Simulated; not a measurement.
System: cubic perovskite SrZrO3 (cubic high-temperature phase). Method: PBE-D3(BJ) (PAW).

Run with plane-wave cutoff 520 eV, 8×8×8 k mesh, Fermi–Dirac smearing 0.01 eV, scalar-relativistic PAW data made under PBE.

Computed at the level's own relaxed cell.

Q: Estimate the equilibrium lattice constant a that the calculation returns.

A: 
- equilibrium lattice constant a: 4.149 Å

Note: the relaxation could not lower the start's symmetry, so the cell can be a saddle point above a distorted one.

The computed numbers hold no vibrational or temperature effects.

The program is an electronic-structure code.
